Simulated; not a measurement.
Base system: Fe$_{2}$O$_{3}$ in the corundum structure (space group R-3c, No. 167; a = 4.774 Å, c = 13.312 Å (hexagonal axes); ferromagnetic, low-spin, with about 0.9 μB on each Fe). Axes: x lies along a and z along c of the hexagonal cell.

Computed with PBE (PAW; 420 eV plane waves; without spin-orbit coupling), earlier PAW set.

For the base:

| Quantity | Result |
|---|---|
| Magnetic state | ferromagnetic |
| Volume per atom | 8.76 Å³ |

Now apply this change: tensile biaxial strain of 1.75 % in the plane normal to [001], as in epitaxy on a mismatched substrate; the out-of-plane cell vector and the atoms relax.

Task: What happens to the volume per atom?

Result: The volume per atom goes up by 0.14 Å³ (8.76 Å³ → 8.90 Å³).

Task: How does this affect the energy relative to the base?

Result: The energy grows by 5.6 meV/atom.

No phonon test of stability was made. No Hubbard U is applied and all results are for the low-spin ferromagnetic state, which is metallic here. Real Fe2O3 in this structure (hematite) is a high-spin antiferromagnetic insulator at low temperature, with much larger moments and a larger volume, so these values don't describe its ground state.
